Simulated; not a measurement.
Symmetric slabs, relaxed from ideal cuts in 1x1 cells, of elemental solids: work function (eV) by functional, in the program (plane waves, PAW). All structures are PBE's; the other columns are single points with references at the same level. No spin-orbit coupling, Hubbard U or dispersion.

```tsv
system	PBE	LDA	PBEsol	RPBE	r2SCAN
fcc Al (211), ideal cut with outer spacing 0.83 Å	4.20	4.36	4.25	4.14	4.27
fcc Cu (221), ideal cut with outer spacing 0.60 Å	4.52	4.88	4.63	4.35	4.53
fcc Cu (211), ideal cut with outer spacing 0.74 Å	4.49	4.85	4.60	4.32	4.49
hcp Ru (10-11), ideal cut with outer spacing 0.34 Å	4.91	5.27	5.04	4.75	4.93
bcc Na (100), ideal cut with outer spacing 2.10 Å	2.67	2.79	2.68	2.60	2.66
fcc Ir (100), ideal cut with outer spacing 1.94 Å	5.55	5.90	5.67	5.40	5.64
bcc Mo (221), ideal cut with outer spacing 0.53 Å	4.04	4.34	4.14	3.89	4.04
hcp Be (11-20), ideal cut with outer spacing 1.13 Å	4.06	4.25	4.12	3.97	4.04
hcp Re (10-11), ideal cut with outer spacing 0.35 Å	4.95	5.25	5.06	4.81	5.00
bcc Mo (331), ideal cut with outer spacing 0.36 Å	4.19	4.49	4.29	4.04	4.20
hcp Y (11-21), ideal cut with outer spacing 0.87 Å	2.95	3.14	3.00	2.84	2.95
hcp Be (10-11), ideal cut with outer spacing 0.29 Å	5.04	5.22	5.10	4.96	5.08
```

The rows are a random draw from the class, without slabs that broke up, higher cuts of a face and adsorbates that left their site. Mean shift from PBE over these rows: LDA 0.26 eV (from 0.11 to 0.36, 12 rows); PBEsol 0.08 eV (from 0.01 to 0.13, 12 rows); RPBE -0.13 eV (from -0.17 to -0.07, 12 rows); r2SCAN 0.02 eV (from -0.01 to 0.08, 12 rows).

The program is a first-principles code.
